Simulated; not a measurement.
A self-consistent single point of YZn in a hypothetical rock-salt structure (Fm-3m, 2 atoms in the cell; the known compound is of the CsCl type) with the unnamed code.

Level of theory: LDA (PW92), PAW files made with PBE (plane waves; the unnamed code).

```yaml
crystal:
  lattice:
    - [0.00000, 2.96299, 2.96299]
    - [2.96299, 0.00000, 2.96299]
    - [2.96299, 2.96299, 0.00000]
  atoms:
    - { symbol: Y, position: [0.00000, 0.00000, 0.00000] }
    - { symbol: Zn, position: [0.50000, 0.50000, 0.50000] }
```

Reference input (self-consistent single point, DFT, PBEsol, plane waves, PAW files made with PBE): kpoints.mp_grid.grid = 13 13 13; hamiltonian.xc = pbesol; hamiltonian.pseudopotentials = {kind: paw} (an earlier, softer set of the program's PAW files); scf.occupations.method = fermi_dirac; scf.occupations.width = 0.1 eV. This run's input differs from it in these lines:

Unnamed-code input:
```diff
@@ -11,3 +11,3 @@
 hamiltonian:
-  xc: pbesol
+  xc: lda
   pseudopotentials: { kind: paw }
```

Output (repeated stretches shortened):

```
SCF iter   1: F=—  HF=-6992.547927 eV  |F-HF|=—  |Δ(HF+E_count)|=         —  Δρ=8.06e-2  dr2=2.55e0  ethr=3.10e-3  ⟨swp⟩=4.8  Hψ=6863  notcnv=0
all-band conjugate gradients solve this SCF's bands
preconditioner: auto → Kerker (q_TF=auto, 2.381 Å⁻¹)
SCF iter   2: F=—  HF=-6992.072881 eV  |F-HF|=—  |Δ(HF+E_count)|=   4.75e-1  Δρ=2.96e-2  dr2=1.51e-1  ethr=3.10e-3  ⟨swp⟩=2.2  Hψ=3038  notcnv=0
   [... lines left out ...]
SCF iter   6: F=—  HF=-6991.914113 eV  |F-HF|=—  |Δ(HF+E_count)|=   2.92e-4  Δρ=2.95e-4  dr2=4.94e-5  ethr=5.89e-6  ⟨swp⟩=2.0  Hψ=1983  notcnv=0
SCF iter   7: F=—  HF=-6991.914104 eV  |F-HF|=—  |Δ(HF+E_count)|=   8.21e-6  Δρ=1.39e-4  dr2=6.77e-6  ethr=2.15e-7  ⟨swp⟩=1.5  Hψ=1607  notcnv=0
SCF iter   8: F=—  HF=-6991.914103 eV  |F-HF|=—  |Δ(HF+E_count)|=   1.65e-6  Δρ=1.84e-5  dr2=1.26e-7  ethr=2.94e-8  ⟨swp⟩=2.0  Hψ=1821  notcnv=0
SCF iter   9: F=-6991.914103 eV  HF=-6991.914103 eV  |F-HF|=7.39e-10  |Δ(HF+E_count)|=   1.86e-8  Δρ=1.60e-6  dr2=9.71e-10  ethr=4.35e-10  ⟨swp⟩=4.9  Hψ=5458  notcnv=0
SCF 1 converged in 9 iterations: F = -6991.914103 eV  dr2 = 9.71e-10
Free energy (F): -6991.914103 eV
Internal energy: -6991.836705 eV  (E = F + TS)
E sigma→0 (E₀):  -6991.875404 eV
Entropy (-TS):   -0.077397 eV (-38.699 meV/atom)
Fermi energy:    8.365569 eV
--- Forces (eV/Å), atoms counted from 1 ---
  atom   1  Y     -0.00000000    -0.00000000    -0.00000000
  atom   2  Zn     0.00000000    -0.00000000    -0.00000000
--- Stress (GPa, compression-positive) ---
       -4.487749      -0.000000       0.000000
       -0.000000      -4.487749      -0.000000
       -0.000000      -0.000000      -4.487749
  P = ⅓ Tr σ = -4.4877 GPa (-44.877 kbar)
  The stress holds the Pulay correction. Without it, at fixed plane waves, as pw.x and ABINIT print it: P = -4.5028 GPa
```

The run converged in 9 iterations. Against the reference run the pressure goes from -2.52 to -4.49 GPa.

The starting cell comes from a database of computed structures (which also holds hypothetical and non-ambient phases and stackings), without a prior relaxation at this level. With a pressure of about -4 GPa the cell is away from its equilibrium volume at this level. The unnamed code's pressure includes its estimate of the finite-basis (Pulay) stress.
